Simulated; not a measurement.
# (KMgF3)4/(KZnF3)4 cubic perovskite (001) superlattice on KMgF3 (KMgF3 and KZnF3 held in this type, which need not be the stable form; untilted and non-polar, as the cell's symmetry holds it, where a distortion can lie lower)

A (001) superlattice of 4 unit cells of KMgF3 and 4 of KZnF3 (both in the cubic perovskite type), in-plane lattice that of KMgF3; the cell holds K8F24Mg4Zn4 (KMgF3 and KZnF3 held in this type, which need not be the stable form; untilted and non-polar, as the cell's symmetry holds it, where a distortion can lie lower). Offsets are the edge of KZnF3 less that of KMgF3.

Levels used, each named beside its values: PBE (plane waves to 420 eV, PAW); HSE06 (plane waves to 420 eV, PAW); HSE06 with spin-orbit coupling (plane waves to 420 eV, PAW). Geometries and values that name no level are of the first. Values not marked SOC have no spin–orbit coupling; PBE gaps are too small against experiment. Its k-point mesh 6×6×1, Fermi–Dirac width 0.01 eV. HSE06 ran on meshes of its own (5×5×5, 4×4×1); its edges and gaps are taken over the mesh and over extra points off it, mostly where PBE has its edges.

period: 32.98 Å
in-plane lattice vector: 4.054 Å
PBE gap of the superlattice over the mesh and listed points off it: 3.86 eV
HSE06+SOC gap of the superlattice over the mesh and listed points off it: 6.31 eV
valence offset, KZnF3 less KMgF3 (PBE): +1.14 eV
conduction offset, KZnF3 less KMgF3 (PBE): -2.14 eV
alignment (PBE): type I (straddling)
valence offset, KZnF3 less KMgF3 (HSE06 edges on the PBE line-up): +1.08 eV
conduction offset, KZnF3 less KMgF3 (HSE06 edges on the PBE line-up): -1.96 eV
alignment (HSE06 edges on the PBE line-up): type I (straddling)

```
CELL_PARAMETERS angstrom
      4.05387     0.00000     0.00000
      0.00000     4.05387     0.00000
      0.00000     0.00000    32.98084
ATOMIC_POSITIONS crystal
  K  0.00000 0.00000 0.99901
  F  0.50000 0.50000 0.00007
  Mg 0.50000 0.50000 0.06153
  F  0.50000 0.00000 0.06137
  F  0.00000 0.50000 0.06137
  K  0.00000 0.00000 0.12286
  F  0.50000 0.50000 0.12296
  Mg 0.50000 0.50000 0.18441
  F  0.50000 0.00000 0.18440
  F  0.00000 0.50000 0.18440
  K  0.00000 0.00000 0.24587
  F  0.50000 0.50000 0.24587
  Mg 0.50000 0.50000 0.30733
  F  0.50000 0.00000 0.30734
  F  0.00000 0.50000 0.30734
  K  0.00000 0.00000 0.36888
  F  0.50000 0.50000 0.36878
  Mg 0.50000 0.50000 0.43022
  F  0.50000 0.00000 0.43038
  F  0.00000 0.50000 0.43038
  K  0.00000 0.00000 0.49273
  F  0.50000 0.50000 0.49168
  Zn 0.50000 0.50000 0.55522
  F  0.50000 0.00000 0.55538
  F  0.00000 0.50000 0.55538
  K  0.00000 0.00000 0.61888
  F  0.50000 0.50000 0.61879
  Zn 0.50000 0.50000 0.68233
  F  0.50000 0.00000 0.68234
  F  0.00000 0.50000 0.68234
  K  0.00000 0.00000 0.74587
  F  0.50000 0.50000 0.74587
  Zn 0.50000 0.50000 0.80941
  F  0.50000 0.00000 0.80940
  F  0.00000 0.50000 0.80940
  K  0.00000 0.00000 0.87286
  F  0.50000 0.50000 0.87296
  Zn 0.50000 0.50000 0.93652
  F  0.50000 0.00000 0.93636
  F  0.00000 0.50000 0.93636
```
